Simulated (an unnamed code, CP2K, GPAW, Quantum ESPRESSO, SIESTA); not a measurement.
## SrSi₂Pd₂ (I4/mmm, 5 atoms in the cell) computed with different codes at matched settings

Self-consistent single point, at a second geometry (lattice scaled by 0.98). First geometry:

```yaml
crystal:
  lattice:
    - [-2.15218, 2.15218, 5.00017]
    - [2.15218, -2.15218, 5.00017]
    - [2.15218, 2.15218, -5.00017]
  atoms:
    - { symbol: Sr, position: [0.00000, 0.00000, 0.00000] }
    - { symbol: Si, position: [0.37361, 0.37361, 0.00000] }
    - { symbol: Si, position: [0.62639, 0.62639, 0.00000] }
    - { symbol: Pd, position: [0.25000, 0.75000, 0.50000] }
    - { symbol: Pd, position: [0.75000, 0.25000, 0.50000] }
```

Shared settings, as the unnamed code writes them: kpoints.mp_grid.grid = 9 9 9; scf.occupations.method = gaussian; scf.occupations.width = 0.0147 Ry. Potentials and cutoffs stand in the table.

```tsv
code	model	ΔF from the first geometry (meV/atom)	pressure (GPa)	largest force (eV/Å)	cutoff
GPAW	LDA (Perdew-Wang 92), GPAW PAW datasets LDA (gpaw-data 1.0.1)	-12.0	1.88	0.098	550 eV
SIESTA	LDA PW92, numerical atomic orbitals DZP, PseudoDojo LDA standard norm-conserving potentials (rewritten from UPF to PSML)	21.5	7.27	0.002	grid 350 Ry
unnamed code	LDA (PW92), PAW files made with PBE	-16.2	1.24	0.076	default
CP2K	LDA (Pade form), GPW, DZVP-MOLOPT-SR-GTH basis, GTH-PADE potentials (GTH_POTENTIALS)	-29.0	-0.65	0.003	grid 500 Ry
Quantum ESPRESSO	LDA (PZ), GBRV 1.5 ultrasoft (LDA) pseudopotentials	-14.7	1.46	0.112	40 Ry
```

On the unnamed code's run: spin polarisation is off.

The spread over the programs that give each value: ΔF from the first geometry within 50.5 meV/atom; pressure within 7.92 GPa; largest force within 0.110 eV/Å.

SIESTA and CP2K use small atom-centred bases, whose incompleteness enters pressures, forces and empty levels differently from a plane-wave cutoff. The unnamed code's pressure is given at a fixed set of plane waves, as the other plane-wave codes print theirs. The same LDA comes in different parametrisations, which differ slightly. In the pressure, SIESTA (by 5.81) and CP2K (by 2.11) lie more than 1 GPa from the median of the plane-wave programs. In the force vectors, SIESTA (by 0.100) and CP2K (by 0.095) lie more than 0.08 eV/Å from the median of the plane-wave programs.

The starting cell comes from a database of computed structures (which also holds hypothetical and non-ambient phases and stackings), without a prior relaxation at this level. For this run, on top of that: lattice scaled by 0.98.

Left out of this page: Elk (not drawn, or without a comparable value).

Keys are those of the unnamed code.
